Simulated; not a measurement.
Consider SiC in the zinc blende structure (space group F-43m, No. 216; a = 4.357 Å). Axes: x, y, z lie along the cube axes.

All numbers come from an electronic-structure code, PBEsol, PAW, cutoff 420 eV, no SOC.

Strains are applied to the cell and any free atomic positions relax; under biaxial strain the out-of-plane vector relaxes too.

One change was made to it. Results:

```json
[
 {"quantity": "band gap", "base": "1.24 eV", "after": "1.09 eV"},
 {"quantity": "pressure (mean of the normal stresses, compression positive)", "base": "-0.01 GPa", "after": "4.53 GPa"},
 {"quantity": "energy relative to the base (free energy F)", "base": "0 meV/atom", "after": "+6.4 meV/atom"}
]
```

Q: Which of these changes matches the shifts?
A. biaxial strain +1.00 %, plane normal [001], relaxed out of plane
B. biaxial strain −1.50 %, plane normal [001], relaxed out of plane
C. biaxial strain −3.00 %, plane normal [001], relaxed out of plane
D. biaxial strain +1.50 %, plane normal [001], relaxed out of plane

A: B, biaxial strain −1.50 %, plane normal [001], relaxed out of plane. For comparison, the pressure in the other runs: biaxial strain +1.00 %, plane normal [001], relaxed out of plane gives -2.78 GPa; biaxial strain −3.00 %, plane normal [001], relaxed out of plane gives 9.56 GPa; biaxial strain +1.50 %, plane normal [001], relaxed out of plane gives -4.09 GPa.

No phonon test of stability was made.
